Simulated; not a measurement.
CdS: element substitutions

Take CdS in the wurtzite structure (space group P6_3mc, No. 186) as the base.

Space group P6₃mc (No. 186); a = 4.123 Å, b = 4.123 Å, c = 6.711 Å, α = 90.00°, β = 90.00°, γ = 120.00°

```tsv
atom	site	symmetry	x	y	z
Cd	2b	3m.	0.6667	0.3333	0.0008
S	2b	3m.	0.3333	0.6667	0.1244
```

Each row replaces one element on all its sites; cell and atoms are relaxed.

Method: Kohn–Sham DFT with the PBEsol functional, run with PAW and 420 eV plane waves, scalar-relativistic without spin-orbit coupling.

| variant | shortest interatomic distance | space group |
|---|---|---|
| base | 2.521 Å | P6_3mc (No. 186) |
| S → Si | 2.611 Å | P6_3/mmc (No. 194) |
| S → Pd | 2.630 Å | P6_3/mmc (No. 194) |
| Cd → Ag | ___ | P6_3mc (No. 186) |

Q: What belongs in the blanks?

A: 
- Cd → Ag, shortest interatomic distance: 2.396 Å

Whether these cells are dynamically stable was not tested. As relaxed here, CdSi, CdPd and AgS are hypothetical phases, not in the database extracts checked. The final runs are not spin-polarised.
